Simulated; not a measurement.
Defect migration in Nb2O5 (C2/c): interstitial H, charge state +1. Computed with PBE, PAW (plane waves to 420 eV).

112-site cell at the relaxed PBE lattice, the Γ point alone, smearing 0.01 eV, spin-restricted, no finite-size correction. Energies are static. The charge state is imposed; whether it is stable for some Fermi level was not computed. Sites that were not tried may lie lower.

Barriers: single points on a 2×2×2 k-point mesh shifted by half a step at the bands' geometries.

Relaxed starting cell (atoms counted from 1):

```
CELL_PARAMETERS angstrom
     12.87999     0.00000     0.07874
      0.00000     9.89126     0.00000
     -2.74261     0.00000    10.94680
ATOMIC_POSITIONS crystal
  Nb 0.35815 0.37155 0.12383
  Nb 0.35893 0.37212 0.62408
  Nb 0.36000 0.87313 0.12300
  Nb 0.35989 0.87065 0.62430
  Nb 0.14175 0.37890 0.37809
  Nb 0.14155 0.37807 0.87785
  Nb 0.14278 0.88244 0.38223
  Nb 0.14121 0.88016 0.87772
  Nb 0.14073 0.12193 0.12747
  Nb 0.14200 0.12231 0.62855
  Nb 0.14416 0.62377 0.12911
  Nb 0.14114 0.62133 0.62840
  Nb 0.35921 0.12917 0.37400
  Nb 0.35962 0.12925 0.87337
  Nb 0.35952 0.62891 0.37433
  Nb 0.35738 0.62867 0.87407
  O  0.20434 0.46771 0.06568
  O  0.20552 0.46625 0.56552
  O  0.20471 0.96720 0.06515
  O  0.20506 0.96606 0.56461
  O  0.29534 0.28362 0.43656
  O  0.29499 0.28406 0.93627
  O  0.29520 0.78395 0.43644
  O  0.29482 0.78385 0.93743
  O  0.29497 0.21688 0.18646
  O  0.29532 0.21620 0.68704
  O  0.29259 0.71827 0.18708
  O  0.29536 0.71656 0.68670
  O  0.20492 0.03341 0.31469
  O  0.20515 0.03425 0.81488
  O  0.20564 0.53402 0.31599
  O  0.20541 0.53372 0.81588
  O  0.00059 0.44350 0.37616
  O  0.00002 0.44397 0.87530
  O  0.00052 0.94203 0.37661
  O  0.00016 0.94479 0.87502
  O  0.99979 0.05628 0.12531
  O  0.00065 0.05509 0.62582
  O  0.99800 0.55684 0.12510
  O  0.00011 0.55557 0.62600
  O  0.11232 0.22464 0.49289
  O  0.11158 0.22595 0.99226
  O  0.11185 0.72563 0.49409
  O  0.11174 0.72609 0.99417
  O  0.38836 0.02482 0.00891
  O  0.38836 0.02482 0.50864
  O  0.38806 0.52538 0.00945
  O  0.38913 0.52560 0.50945
  O  0.38818 0.47593 0.25859
  O  0.38857 0.47500 0.75952
  O  0.38846 0.97590 0.25853
  O  0.38855 0.97535 0.75891
  O  0.11207 0.27506 0.24279
  O  0.11136 0.27548 0.74208
  O  0.10524 0.77183 0.24707
  O  0.11220 0.77452 0.74370
  Nb 0.85865 0.12091 0.12319
  Nb 0.85984 0.11874 0.62202
  Nb 0.85474 0.60719 0.10675
  Nb 0.85918 0.62051 0.62340
  Nb 0.64033 0.12958 0.37799
  Nb 0.64163 0.12765 0.87713
  Nb 0.64152 0.62629 0.37807
  Nb 0.63786 0.63015 0.87632
  Nb 0.63896 0.36944 0.12717
  Nb 0.64095 0.37043 0.62763
  Nb 0.64230 0.87087 0.12783
  Nb 0.64124 0.87041 0.62686
  Nb 0.85999 0.37729 0.37430
  Nb 0.86073 0.37243 0.86890
  Nb 0.85673 0.87930 0.37407
  Nb 0.85924 0.87878 0.87268
  O  0.70504 0.21650 0.06494
  O  0.70515 0.21600 0.56451
  O  0.70693 0.71546 0.06504
  O  0.70523 0.71597 0.56367
  O  0.79673 0.03409 0.43769
  O  0.79499 0.03398 0.93603
  O  0.79608 0.53248 0.43612
  O  0.79693 0.53383 0.93653
  O  0.79622 0.46658 0.18603
  O  0.79534 0.46556 0.68643
  O  0.79567 0.96586 0.18630
  O  0.79512 0.96600 0.68480
  O  0.70481 0.28332 0.31407
  O  0.70483 0.28328 0.81374
  O  0.71094 0.77955 0.31313
  O  0.70446 0.78301 0.81450
  O  0.49999 0.19502 0.37482
  O  0.50060 0.19356 0.87610
  O  0.50117 0.69358 0.37488
  O  0.49864 0.69548 0.87470
  O  0.49901 0.30468 0.12459
  O  0.49996 0.30622 0.62507
  O  0.50076 0.80622 0.12658
  O  0.50041 0.80520 0.62539
  O  0.61250 0.47495 0.49200
  O  0.61279 0.47577 0.99297
  O  0.61220 0.97491 0.49197
  O  0.61224 0.97409 0.99261
  O  0.88826 0.27473 0.00742
  O  0.88922 0.27390 0.50941
  O  0.88927 0.77456 0.00653
  O  0.88850 0.77448 0.50800
  O  0.88825 0.22524 0.25820
  O  0.88969 0.22328 0.75894
  O  0.90164 0.72718 0.25423
  O  0.88808 0.72539 0.75783
  O  0.61349 0.02286 0.24427
  O  0.61203 0.02421 0.74204
  O  0.61239 0.52327 0.24241
  O  0.61162 0.52451 0.74256
  H  0.97884 0.74460 0.25589
```
Cell charge +1.

End state 1 differs by these moves (Å; atoms that move under 0.08 Å are left out):

```json
[
 {"atom": "7", "element": "Nb", "Δx": "0.01", "Δy": "0.10", "Δz": "0.13"},
 {"atom": "55", "element": "O", "Δx": "-0.08", "Δy": "0.01", "Δz": "0.00"},
 {"atom": "59", "element": "Nb", "Δx": "0.01", "Δy": "0.10", "Δz": "0.13"},
 {"atom": "107", "element": "O", "Δx": "-0.08", "Δy": "0.01", "Δz": "0.00"},
 {"atom": "113", "element": "H", "Δx": "0.58", "Δy": "0.10", "Δz": "-0.11"}
]
```

Estimate the forward and backward barriers to end state 1 that PBE, PAW returns for this input.

forward 0.16 eV, backward 0.16 eV; at the saddle point atom 113 has neighbours 2 O at 1.22 Å. The saddle point's order was not checked, and it lies on a symmetry element of the cell, where a band can be held.
